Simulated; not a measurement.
## Habitual settings against a tight run: a (001) slab of ZnPt3 (cut from a parent of space group no. 221; 8 atoms in the cell)

Self-consistent single point.

```xyz
8
Lattice="3.8986 0.0000 0.0000 0.0000 3.8986 0.0000 0.0000 0.0000 19.8478" Properties=species:S:1:pos:R:3 pbc="T T T"
Zn     0.0138     0.0024     8.9197
Zn     0.0433     0.0028    12.8598
Pt     1.9544     1.9611     8.9295
Pt     0.0068     1.9369     6.9859
Pt     1.9262    -0.0276     7.0165
Pt     1.9655     1.9714    12.8631
Pt    -0.0389     1.9284    10.8934
Pt     1.9261     0.0217    10.9233
```

Method: PBEsol, PAW files made with PBE (plane waves).

Base settings: basis.ecutwfc = 420 eV; kpoints.mp_grid.grid = 6 6 1; hamiltonian.xc = pbesol; hamiltonian.pseudopotentials = {kind: paw} (the program's default PAW files); scf.occupations.method = methfessel_paxton; scf.occupations.width = 0.2 eV.

Tight run (finer mesh or higher cutoff; not a proven limit): basis.ecutwfc: 420 eV → 590 eV; kpoints.mp_grid.grid: 6 6 1 → 9 9 1; scf.convergence.dr2_threshold: default (1e-07 eV) → 1e-09 eV. It gave Fermi level (on the code's own zero) 4.65 eV; pressure averaged over the cell with its vacuum -4.71 GPa; largest force (vector length) 0.787 eV/Å.

Quick runs, as changes from the base:
- A: the base itself
- B: basis.ecutwfc: 420 eV → 295 eV; kpoints.mp_grid.grid: 6 6 1 → 8 8 1
- C: basis.ecutwfc: 420 eV → 295 eV; kpoints.mp_grid.grid: 6 6 1 → 4 4 1
- D: basis.ecutwfc: 420 eV → 335 eV; kpoints.mp_grid.grid: 6 6 1 → 2 2 1; scf.occupations.method: methfessel_paxton → gaussian; scf.occupations.width: 0.2 eV → 0.272 eV
- E: basis.ecutwfc: 420 eV → 250 eV; kpoints.mp_grid.grid: 6 6 1 → 3 3 1; scf.occupations.method: methfessel_paxton → cold
- F: basis.ecutwfc: 420 eV → 335 eV; hamiltonian.xc: pbesol → lda [LDA (PW92)]

Energies are extrapolated to zero smearing width, which holds to low order in the width alone.

Dashes: energy of F, another energy zero.

† marks runs with another functional, U, potentials or spin treatment: their distance from the tight run is not a convergence error alone.

The count of work is k-points × plane waves × bands × iterations; it is no time. 

The starting cell comes from a database of computed structures (which also holds hypothetical and non-ambient phases and stackings), without a prior relaxation at this level. The slab is cut from that crystal, and its faces are unrelaxed. Its atoms were displaced at random. Spin polarisation is off. The two faces of this cut differ, and no dipole correction was used.

```
run  energy less tight (meV/atom)  largest miss in a force vector (eV/Å)  count of work / tight
---  ----------------------------  -------------------------------------  ---------------------
A                             4.7                                  0.052                   0.24
B                           145.7                                  0.065                   0.22
C                           150.3                                  0.173                  0.070
D                            49.0                                  0.289                  0.036
E                          1235.9                                  0.597                  0.031
F†                              –                                  0.329                   0.17
```

Among the runs at the tight run's level, the energy misses run from 4.7 to 1235.9 meV/atom.

Keys are those of the program.
